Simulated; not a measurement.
Model: beta-cristobalite SiO2(111) with single silanols, 2x2 cell, lowest Si atoms H-capped and held; cell 10.3 x 10.3 Å at 60°; in-plane lattice constant set by hand; about 7 Å thick over the host's atoms, 24 atoms held. Method: PBE-D3(BJ) (plane waves to 420 eV, PAW). Sampling: 1x1x1 k points. The slab states were run without spin polarisation. No spin-orbit coupling. Slab thickness, cell and mesh are as stated and are not converged limits. Energies are static: no zero-point or thermal part. Each state was relaxed from one prepared geometry.

End state of this step: H2O attacks the fragment of HfCl4 (twice exchanged) and HCl forms. Atoms near the product:

| atom | x (Å) | y (Å) | z (Å) |
|---|---|---|---|
| O(50) | 7.958 | 3.536 | 8.916 |
| O(52) | 2.635 | 4.121 | 9.273 |
| H(53) | 1.864 | 3.836 | 9.791 |
| O(54) | 5.080 | -0.320 | 9.255 |
| H(55) | 4.726 | 0.401 | 9.817 |
| Hf(a0) | 8.782 | 2.076 | 9.937 |
| Cl(a2) | 4.508 | 2.096 | 11.256 |
| Cl(a3) | 10.426 | 3.114 | 11.267 |
| O(d0) | 7.419 | 1.312 | 11.121 |
| H(d1) | 5.819 | 1.859 | 11.294 |
| H(d2) | 7.297 | 0.364 | 11.293 |

Question: What energy does it take to move HCl into the gas, one a cell, with the surface relaxed behind it, and what are its closest contacts before it leaves?

Answer: 0.36 eV. Its closest contacts to the rest of the cell: H(d1)...O(d0) 1.70 Å, H(d1)...H(d2) 2.10 Å, Cl(a2)...H(55) 2.23 Å.

The cristobalite slab is an idealised model of a hydroxylated silica surface, not a relaxed bulk phase.
